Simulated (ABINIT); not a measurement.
# Relaxation of cell and atoms of Hf (Im-3m, 1 atom in the cell) at several settings

```
Hf
1.0
   -1.76749     1.76749     1.76749
    1.76749    -1.76749     1.76749
    1.76749     1.76749    -1.76749
Hf
1
Cartesian
  0.00000   0.00000   0.00000
```

Base: PBE, norm-conserving pseudopotentials (PseudoDojo nc-sr-05 PBE standard) in ABINIT. Its settings: pseudos = [Hf.upf]; ecut = 29 Ha; occopt = 6; tsmear = 0.136 eV; ngkpt = 9 9 9; nshiftk = 1; shiftk = 0.5 0.5 0.5; potentials = PseudoDojo nc-sr-05 PBE standard; nband = 11; kptopt = 1; nstep = 50; toldfe = 1e-09 Ha. Starting volume 22.09 Å³ per atom.

Each line gives the change from the base single point and the result:

- ecut: 29 Ha → 41 Ha; toldfe: 1e-09 Ha → default; tolvrs: default → 1e-11; ionmov: default → 2; ntime: default → 40; tolmxf: default → 0.0001 Ha/bohr; optcell: default → 2; dilatmx: default → 1.08; ecutsm: default → 0.5 Ha: pressure 0.00 GPa; final cell a = 3.0707 Å, b = 3.0707 Å, c = 3.0707 Å, α = 109.47°, β = 109.47°, γ = 109.47°; final volume per atom 22.29 Å³; relaxation steps 3; free energy against the base single point -1.3 meV/atom, which includes the effect of the higher cutoff and so isn't the relaxation energy alone.
- toldfe: 1e-09 Ha → default; vdw_xc: default → 7; vdw_tol: default → 1e-10 Ha; tolvrs: default → 1e-11; ionmov: default → 2; ntime: default → 40; tolmxf: default → 0.0001 Ha/bohr; optcell: default → 2; dilatmx: default → 1.08; ecutsm: default → 0.5 Ha [DFT, PBE-D3(BJ), plane waves, norm-conserving pseudopotentials (PseudoDojo nc-sr-05 PBE standard)]: pressure 0.00 GPa; final cell a = 3.037 Å, b = 3.037 Å, c = 3.037 Å, α = 109.47°, β = 109.47°, γ = 109.47°; final volume per atom 21.57 Å³; relaxation steps 4.
- toldfe: 1e-09 Ha → default; tolvrs: default → 1e-11; ionmov: default → 2; ntime: default → 40; tolmxf: default → 0.0001 Ha/bohr; optcell: default → 2; dilatmx: default → 1.08; ecutsm: default → 0.5 Ha: pressure 0.00 GPa; final cell a = 3.0707 Å, b = 3.0707 Å, c = 3.0707 Å, α = 109.47°, β = 109.47°, γ = 109.47°; final volume per atom 22.29 Å³; relaxation steps 3; free energy against the base single point -0.6 meV/atom.

Body-centred cubic Hf is the high-temperature phase; at ambient conditions Hf is hexagonal close-packed. These static relaxations keep the cubic symmetry, so only the volume changes. The starting cell comes from a database of computed structures (which also holds hypothetical and non-ambient phases and stackings), without a prior relaxation at this level.
